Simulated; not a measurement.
Output of an unnamed-code run (abridged):

```
WARN dft: RAYON_NUM_THREADS=1 ignored (pool sized by the plan → 1); use --threads N
Pseudopotentials: kind: paw
Pseudopotential: Ba, paw, valence charge 10
Pseudopotential: F, paw, valence charge 7
Crystal: 3 atoms, lattice volume = 59.047 Å³
Basis set: ecut = 420 eV, 1139 PW (Γ), exchange–correlation on 60×60×60 points (8 copies of the dense FFT grid, shifted against one another)
Bands: 16, of which v1, the nominal top of the filled ones, is band 12 counted from 1 (11 counted from 0)
Symmetry: 8 space group operations
Space group: I4mm (ITA 107), of the structure as read, at distance tolerance 3.9e-5 Å
k-points: 40 of 343 (time reversal used)
Initial density: superposition of atomic densities (neutral atoms: chi_scale 0, normalization atom), corrected by the library's trained network
Initial wavefunctions: pseudopotential atomic-orbital guess
Eigensolver: davidson
Functional: x = pbe(κ = 0.804, μ = 0.2195149727645171), c = pbe(β = 0.06672455060314922)
SCF iter   1: F=—  HF=-7572.394127 eV  |F-HF|=—  |Δ(HF+E_count)|=         —  Δρ=5.92e-4  dr2=1.58e-4  ethr=1.77e-3  ⟨swp⟩=8.5  Hψ=4653  notcnv=0
all-band conjugate gradients solve this SCF's bands
preconditioner: auto → none
SCF iter   2: F=—  HF=-7572.394746 eV  |F-HF|=—  |Δ(HF+E_count)|=   6.18e-4  Δρ=8.44e-4  dr2=2.88e-4  ethr=6.58e-7  ⟨swp⟩=2.6  Hψ=1656  notcnv=0
SCF iter   3: F=—  HF=-7572.394722 eV  |F-HF|=—  |Δ(HF+E_count)|=   2.39e-5  Δρ=2.28e-4  dr2=2.08e-5  ethr=6.58e-7  ⟨swp⟩=2.0  Hψ=978  notcnv=0
SCF iter   4: F=—  HF=-7572.394860 eV  |F-HF|=—  |Δ(HF+E_count)|=   1.38e-4  Δρ=1.42e-4  dr2=1.02e-5  ethr=8.65e-8  ⟨swp⟩=2.1  Hψ=1263  notcnv=0
SCF iter   5: F=—  HF=-7572.394859 eV  |F-HF|=—  |Δ(HF+E_count)|=   1.29e-6  Δρ=6.16e-5  dr2=1.78e-6  ethr=4.26e-8  ⟨swp⟩=2.5  Hψ=854  notcnv=0
SCF iter   6: F=—  HF=-7572.394859 eV  |F-HF|=—  |Δ(HF+E_count)|=   3.22e-7  Δρ=2.36e-5  dr2=2.83e-7  ethr=7.42e-9  ⟨swp⟩=2.4  Hψ=825  notcnv=0
SCF iter   7: F=-7572.394859 eV  HF=-7572.394859 eV  |F-HF|=2.52e-8  |Δ(HF+E_count)|=   6.69e-8  Δρ=7.37e-6  dr2=2.83e-8  ethr=4.17e-10  ⟨swp⟩=5.7  Hψ=3130  notcnv=0
SCF 1 converged in 7 iterations: F = -7572.394859 eV  dr2 = 2.83e-8
SCF converged after 7 iterations
Free energy (F): -7572.394859 eV
Harris-Foulkes:  -7572.394859 eV  (|F-HF|=2.52e-8)
Internal energy: -7572.394859 eV  (E = F + TS)
E sigma→0 (E₀):  -7572.394859 eV
Fermi energy:    6.655596 eV
--- Per-component energies (eV) ---
  E_band       = -99.521756
  E_kinetic    = 584.148566
  E_local      = -1544.071465  (includes V_loc(G=0)·N_el)
  E_nonlocal   = 203.589590
  E_hartree    = 583.919282
  E_xc         = -330.222645
  E_vxc        = -343.371987  (∫ρ·V_xc dr)
  E_paw        = -5626.646843  (= ΣΔE_a)
  E_vpaw       = -167.652298  (= ΣTr[D̂ρ^β])
  E_aug_tail   = 0.004124  (compensation charges beyond the density's cutoff)
  E_ewald      = -1443.115468
  E_smearing   = -0.000000  (= −TS)
  E_closure    = -0.000000  (closes the sum)
  Σ components = -7572.394859   (vs F -7572.394859, Δ=0.00e0)
--- Forces (eV/Å), atoms counted from 1 ---
  atom   1  Ba    -0.00000000    -0.00000000    -0.17589558
  atom   2  F     -0.00000000    -0.00000000     0.08794842
  atom   3  F      0.00000000     0.00000000     0.08794842
  max |Σ_I F_I| component: 1.25e-6 eV/Å
--- Stress (GPa, compression-positive) ---
        1.894055       0.000000       0.000000
        0.000000       1.894055       0.000000
        0.000000       0.000000       1.862149
  P = ⅓ Tr σ = 1.8834 GPa (18.834 kbar)
  The stress holds the Pulay correction. Without it, at fixed plane waves, as pw.x and ABINIT print it: P = 1.4924 GPa
--- Band table (eV; the first three rows and the last of 40) ---
  k-point 0: bands = ["-19.7401", "-15.7359", "-15.6531", "-4.5637", "-4.5637", "-4.5595", "1.7100", "1.7135", "1.7135", "3.1065", "3.1098", "3.1098", "10.0823", "12.5189", "12.5289", "14.7398"]
  k-point 1: bands = ["-19.6993", "-15.7561", "-15.7039", "-4.6118", "-4.5966", "-4.5823", "1.7885", "1.7972", "1.9283", "2.9745", "3.0844", "3.0856", "10.5348", "12.4974", "12.5058", "14.4775"]
  k-point 2: bands = ["-19.6029", "-15.8544", "-15.7698", "-4.6876", "-4.6678", "-4.6524", "1.9700", "1.9756", "2.3989", "2.7309", "3.0450", "3.0460", "11.4753", "12.4847", "12.4892", "13.8930"]
  k-point 39: bands = ["-19.4269", "-16.0339", "-15.8766", "-4.9512", "-4.9482", "-4.4487", "1.7761", "2.7877", "2.8144", "2.8854", "2.9217", "3.0250", "10.6334", "12.4856", "13.6727", "14.5956"]
```

The structure:

```xyz
3
Lattice="0.0000 3.0907 3.0907 3.0907 0.0000 3.0907 3.0907 3.0907 0.0000" Properties=species:S:1:pos:R:3 pbc="T T T"
Ba     0.0000     0.0000     0.0500
F      1.5454     1.5454     1.5454
F      4.6361     4.6361     4.6361
```

Problem. What input produced this log?

Solution. Other spellings and defaults could give the same log, and not every line can be read from it. The input that was run (DFT, PBE, plane waves, default PAW files):

Unnamed-code input:
```yaml
# BaF2
crystal:
  lattice:
    - [0.000000, 3.090700, 3.090700]
    - [3.090700, 0.000000, 3.090700]
    - [3.090700, 3.090700, 0.000000]
  atoms:
    - { symbol: Ba, position: [0.008089, 0.008089, -0.008089] }
    - { symbol: F, position: [0.250000, 0.250000, 0.250000] }
    - { symbol: F, position: [0.750000, 0.750000, 0.750000] }
basis:
  ecutwfc: 420.0
kpoints:
  mp_grid: { grid: [7, 7, 7] }
hamiltonian:
  xc: pbe
  pseudopotentials: { kind: paw }
scf:
  occupations: { method: fermi_dirac, width: 0.01 }
output:
  forces: true
  eigenvalues: true
  stress: true
```

The starting cell has typed, rounded lattice constants, without a prior relaxation at this level. Its lattice was rescaled by up to half a per cent. One atom was moved a little off its site on purpose. The unnamed code's pressure includes its estimate of the finite-basis (Pulay) stress.

The unnamed code is a first-principles code.
